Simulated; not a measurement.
Defect migration in wurtzite BeO: interstitial Li, charge state +1. The step: Li moves alone to another site; the atom moves 2.20 Å along (0.00, 0.00, -0.50) of the unit cell; the moving atom starts with neighbours 3 Be at 1.93, 3 Be at 2.17; 3 O at 1.78, 3 O at 2.05 Å and ends with 3 Be at 1.93, 3 Be at 2.17; 3 O at 1.78, 3 O at 2.05 Å. A PBE band (plane-wave PAW, the Γ point alone, 72 host sites, 27 SCF runs with any check of the saddle's order, static, no finite-size correction) gives a forward barrier of 1.53 eV. The saddle point's order was not checked, and it lies on a symmetry element of the cell, where a band can be held. The charge state is imposed; whether it is stable for some Fermi level was not computed. Sites that were not tried may lie lower.

Single points at the band's start and saddle point can refine it. Rough cost of one point, in units of the band's mean SCF on the same machine:

```csv
Level,Cost of one point
"PBE, a 2×2×2 k-point mesh shifted by half a step along c",about 6
"r2SCAN at 500 eV, the Γ point alone",about 4
```

Problem. Which of these move the barrier by more than 0.1 eV, and how far does each move it?

Solution. Not one does. PBE, a 2×2×2 k-point mesh shifted by half a step along c: -0.01 eV; r2SCAN at 500 eV, the Γ point alone: +0.04 eV. Each functional is compared with PBE at the same k-points.

The program is an electronic-structure code.
